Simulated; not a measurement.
The parent structure is ZnS in the zinc blende structure (space group F-43m, No. 216; a = 5.443 Å). Axes: x, y, z lie along the cube axes.

Computed with an electronic-structure code, PBE, PAW, cutoff 420 eV, no SOC.

It is then changed as follows: a pure shear with ε_xy = ε_yx = 0.0114, atoms relaxed at fixed cell.

Problem. Estimate the effect on the energy relative to the base and largest internal atomic displacement.

Solution. The energy grows by 1.5 meV/atom; the largest internal atomic displacement comes out as 0.010 Å.

The cells carry an imposed strain or load. Whether these cells are dynamically stable was not tested.
